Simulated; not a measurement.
```
CELL_PARAMETERS angstrom
     17.00000     0.00000     0.00000
      0.00000    19.50000     0.00000
      0.00000     0.00000     2.82704
ATOMIC_POSITIONS crystal
  Ag 0.33323 0.50000 0.00000
  Ag 0.41135 0.39199 0.50000
  Ag 0.41135 0.60801 0.50000
  Ag 0.50000 0.29099 0.00000
  Ag 0.50000 0.50000 0.00000
  Ag 0.50000 0.70901 0.00000
  Ag 0.58865 0.39199 0.50000
  Ag 0.58865 0.60801 0.50000
  Ag 0.66677 0.50000 0.00000
```

All values below come from PBE (plane waves to 420 eV, PAW). Mesh 1×1×22. No spin polarisation. One-dimensional cell, images about 11 Å apart. A model structure. Symmetry and one short period hold its shape; lower forms weren't sought. Values not marked SOC lack spin–orbit coupling. Buckling under compression is shut out by symmetry and the short period.

Question: Say what this body is, and give its properties.

Answer: Bare Ag wire along [110], 9 atoms a period. An idealised model, cut from the bulk lattice.
```
Item                                                                                                                 Value
--------------------------------------------------------------------  ----------------------------------------------------
largest distance between nuclei across the axis                                                                     8.15 Å
energy over the bulk Ag                                                                                      +451 meV/atom
PBE gap                                                                                               none (under 0.01 eV)
crossings of the Fermi level between Γ and the zone edge (49 points)  7, each for both spins (ideal conductance 7 × 2e²/h)
axial stiffness dF/dε                                                                                                89 nN
```
